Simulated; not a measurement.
A structure of (Ge,Sn) alloy cell Sn3Ge5 (diamond start) off equilibrium:

```yaml
crystal:
  lattice:
    - [-0.78033, 6.43612, 6.60384]
    - [5.58419, 0.07160, 5.74533]
    - [5.65580, 5.65580, 0.00000]
  atoms:
    - { symbol: Ge, position: [0.01762, 0.00041, 0.97849] }
    - { symbol: Ge, position: [0.01762, 0.00041, 0.50348] }
    - { symbol: Ge, position: [0.01698, 0.50036, 0.99133] }
    - { symbol: Ge, position: [0.97324, 0.49968, 0.51354] }
    - { symbol: Sn, position: [0.44026, 0.02263, 0.01855] }
    - { symbol: Ge, position: [0.48416, 0.00134, 0.50725] }
    - { symbol: Sn, position: [0.44528, 0.52569, 0.01383] }
    - { symbol: Sn, position: [0.44528, 0.52569, 0.51520] }
    - { symbol: Ge, position: [0.10802, 0.12464, 0.13367] }
    - { symbol: Ge, position: [0.15176, 0.12532, 0.61146] }
    - { symbol: Ge, position: [0.10737, 0.62459, 0.14651] }
    - { symbol: Ge, position: [0.10738, 0.62459, 0.62152] }
    - { symbol: Sn, position: [0.67972, 0.09931, 0.11117] }
    - { symbol: Sn, position: [0.67972, 0.09931, 0.60980] }
    - { symbol: Sn, position: [0.68474, 0.60237, 0.10645] }
    - { symbol: Ge, position: [0.64084, 0.62366, 0.61775] }
```

Method: PBE (plane waves to 420 eV, PAW). No spin–orbit coupling. Its k-point mesh 4×4×4, Fermi–Dirac width 0.01 eV.

### Question
What forces act on the atoms (eV/Å, in the order given), and what is the pressure?

### Answer
```
atom      Fx      Fy      Fz
----  ------  ------  ------
Ge1   -0.089   0.188  -0.009
Ge2   -0.188   0.089  -0.009
Ge3   -0.207   0.207   0.177
Ge4   -0.116   0.116  -0.031
Sn5   -0.628   0.628   0.676
Ge6   -0.494   0.494   0.462
Sn7   -0.730   0.505   0.542
Sn8   -0.505   0.730   0.542
Ge9    0.207  -0.207  -0.177
Ge10   0.116  -0.116   0.031
Ge11   0.089  -0.188   0.009
Ge12   0.188  -0.089   0.009
Sn13   0.730  -0.505  -0.542
Sn14   0.505  -0.730  -0.542
Sn15   0.628  -0.628  -0.676
Ge16   0.494  -0.494  -0.462
```

Pressure: 0.71 GPa.
